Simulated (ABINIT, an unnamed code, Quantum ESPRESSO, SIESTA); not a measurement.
**One structure in several programs: HfB2 (P6/mmm, 3 atoms in the cell)**

Self-consistent single point.

```
CELL_PARAMETERS angstrom
      1.59528    -2.76310     0.00000
      1.59528     2.76310     0.00000
      0.00000     0.00000     3.53603
ATOMIC_POSITIONS crystal
  Hf 0.00000 0.00000 0.00000
  B  0.33333 0.66667 0.50000
  B  0.66667 0.33333 0.50000
```

Shared settings, as the unnamed code writes them: kpoints.mp_grid.grid = 4 4 3; scf.occupations.method = gaussian; scf.occupations.width = 0.1 eV. Potentials and cutoffs stand in the table.

```
code                                                                                                                                model  pressure (GPa)       cutoff
----------------  -----------------------------------------------------------------------------------------------------------------------  --------------  -----------
Quantum ESPRESSO                                                                           PBE, GBRV 1.5 ultrasoft (PBE) pseudopotentials           -9.90        40 Ry
SIESTA            GGA PBE, numerical atomic orbitals TZP, PseudoDojo PBE standard norm-conserving potentials (rewritten from UPF to PSML)           -9.52  grid 400 Ry
unnamed                                                                                                            PBE, default PAW files           -9.80      default
ABINIT                                                                                                        PBE, PAW (JTH v2.0 PBE PAW)           -9.97        40 Ry
```

On the unnamed code's run: spin-orbit coupling is off.

The spread over the programs that give each value: pressure within 0.45 GPa.

SIESTA uses small atom-centred bases, whose incompleteness enters pressures, forces and empty levels differently from a plane-wave cutoff. The unnamed code's pressure is given at a fixed set of plane waves, as the other plane-wave codes print theirs; with its correction for the finite basis it is -9.63 GPa.

The 4 4 3 mesh is coarse for this metal, and much of the spread above comes from it. On the denser base mesh (10 10 8) the same programs lie closer together: the unnamed code pressure -9.95 GPa; Quantum ESPRESSO pressure -10.04 GPa; ABINIT pressure -10.12 GPa; SIESTA pressure -9.96 GPa.

The starting cell has typed, rounded lattice constants, without a prior relaxation at this level. Its lattice was rescaled by a random factor within 2.5 % of one.

Left out of this page: GPAW, Elk and FLEUR (not drawn, or without a comparable value); CP2K (on another mesh).

Keys are those of the unnamed code.
